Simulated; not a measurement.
System: Cu-vacancy pair (Cu on one host Al site, one Al site vacant) in fcc Al (neutral cell). The step: one Al atom jumps into the vacancy from a nearby Al site (Cu-vacancy distance between ideal sites 2.86 → 4.95 Å); the atom moves 2.80 Å along (0.49, -0.49, -0.01) of the unit cell; the moving atom starts with neighbours 3 Al at 2.83, Al at 2.83, Al at 2.86, 2 Al at 2.87, 2 Al at 2.88, 2 Al at 2.90 Å and ends with Al at 2.79, Al at 2.81, Al at 2.82, Al at 2.84, 3 Al at 2.85, 2 Al at 2.88, Al at 2.90; Cu at 2.86 Å. DFT values are from the program (plane-wave PAW, 420 eV unless said) in a cell of 32 host sites, spin-restricted, static, with no finite-size correction. Forms of the defect that were not tried may lie lower. For the PBE band: the saddle point's order was not checked.

```json
[
 {"Level": "CHGNet universal potential (has no charge state), its own band", "Forward barrier (eV)": "0.23", "Cost of the band or of the saddle's single point": "-"},
 {"Level": "PBE, a 4×4×4 k-point mesh shifted by half a step, band relaxed", "Forward barrier (eV)": "0.61", "Cost of the band or of the saddle's single point": "around 23 core-minutes (rough)"},
 {"Level": "PBE, a 6×6×6 k-point mesh shifted by half a step, same geometries", "Forward barrier (eV)": "0.60", "Cost of the band or of the saddle's single point": "about 4 core-minutes (a rough figure)"},
 {"Level": "r2SCAN at 500 eV, a 4×4×4 k-point mesh shifted by half a step, same geometries", "Forward barrier (eV)": "0.72", "Cost of the band or of the saddle's single point": "roughly 3 core-minutes"}
]
```

The program is an electronic-structure code.
